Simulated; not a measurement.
Here is the system:

```
PbS
1.0
    0.00000     2.95141     2.95141
    2.97266     0.00000     2.95141
    2.97266     2.95141     0.00000
S Pb
1 1
Direct
  0.00000   0.00000   0.00000
  0.50000   0.50000   0.50000
```

No spin polarisation.

Level of theory: PBEsol (PAW, no SOC), earlier PAW set. Γ-centred 10×10×10 mesh, Fermi–Dirac width 0.05 eV.

Task: Predict the electron mass, gap character and band gap.

Result: 
```json
{
  "electron_mass": "0.082 mₑ along k, 0.15 mₑ across (at N)",
  "gap_character": "direct at N",
  "band_gap": "0.23 eV"
}
```

With Pb present, leaving out spin-orbit coupling can change the band edges. The cells carry an imposed strain or load. Effective masses come from finite differences of ±0.01 Å⁻¹. Along k means along the line from Γ to the band edge. Stability against distortions was not tested. The cell was made from PbS in the rock salt structure (space group Fm-3m, No. 225) by this change: uniaxial strain ε_xx = +0.72 %. The zero or small gap of PbS can change with the level of theory.
